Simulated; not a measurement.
```yaml
crystal:
  lattice:
    - [6.50781, 0.00000, 0.00000]
    - [-3.25390, 5.63593, 0.00000]
    - [0.00000, 0.00000, 10.59032]
  atoms:
    - { symbol: Ga, position: [0.16776, 0.33224, 0.00023] }
    - { symbol: Ga, position: [0.16434, 0.33566, 0.49734] }
    - { symbol: Ga, position: [0.16776, 0.83552, 0.00023] }
    - { symbol: Ga, position: [0.16434, 0.82867, 0.49734] }
    - { symbol: Ga, position: [0.66448, 0.33224, 0.00023] }
    - { symbol: Ga, position: [0.67133, 0.33566, 0.49734] }
    - { symbol: Ga, position: [0.66667, 0.83333, 0.99968] }
    - { symbol: Y, position: [0.66667, 0.83333, 0.50285] }
    - { symbol: Ga, position: [0.33333, 0.16667, 0.24968] }
    - { symbol: Ga, position: [0.33333, 0.16667, 0.74780] }
    - { symbol: Ga, position: [0.32775, 0.66388, 0.24528] }
    - { symbol: Ga, position: [0.32986, 0.66493, 0.75616] }
    - { symbol: Ga, position: [0.83612, 0.17225, 0.24528] }
    - { symbol: Ga, position: [0.83507, 0.17014, 0.75616] }
    - { symbol: Ga, position: [0.83612, 0.66388, 0.24528] }
    - { symbol: Ga, position: [0.83507, 0.66493, 0.75616] }
    - { symbol: N, position: [0.16831, 0.33169, 0.18583] }
    - { symbol: N, position: [0.16599, 0.33401, 0.68762] }
    - { symbol: N, position: [0.16831, 0.83662, 0.18583] }
    - { symbol: N, position: [0.16599, 0.83198, 0.68762] }
    - { symbol: N, position: [0.66338, 0.33169, 0.18583] }
    - { symbol: N, position: [0.66802, 0.33401, 0.68762] }
    - { symbol: N, position: [0.66667, 0.83333, 0.18952] }
    - { symbol: N, position: [0.66667, 0.83333, 0.71174] }
    - { symbol: N, position: [0.33333, 0.16667, 0.43878] }
    - { symbol: N, position: [0.33333, 0.16667, 0.93578] }
    - { symbol: N, position: [0.30849, 0.65424, 0.42935] }
    - { symbol: N, position: [0.33049, 0.66524, 0.94226] }
    - { symbol: N, position: [0.84576, 0.19151, 0.42935] }
    - { symbol: N, position: [0.83476, 0.16951, 0.94226] }
    - { symbol: N, position: [0.84576, 0.65424, 0.42935] }
    - { symbol: N, position: [0.83476, 0.66524, 0.94226] }
```

These are PBE (plane waves to 420 eV, PAW) values and carry that method's errors. Spin–orbit coupling is left out; PBE gaps are too small against experiment. Its k-point mesh 4×4×2, Fermi–Dirac width 0.01 eV.

### Question
Give the composition and order of this alloy cell, and its volume, bond lengths and gap.

### Answer
A 32-atom cell of (Ga,Y)N started in the wurtzite structure, site fractions Ga 0.938, Y 0.062, short-range order -0.07 in the first shell of the mixed sites (0 is random, a negative value favours unlike neighbours), space group P3m1 at the end, an ordered arrangement that its symmetry holds.
```
Quantity                                                                               Value
----------------------------------------------  --------------------------------------------
volume per atom                                                                     12.14 Å³
Ga–N bonds                                      1.979 Å on average, from 1.937 to 2.015 (60)
N–Y bonds                                        2.176 Å on average, from 2.164 to 2.212 (4)
PBE gap over the mesh and listed points off it                                       1.67 eV
```
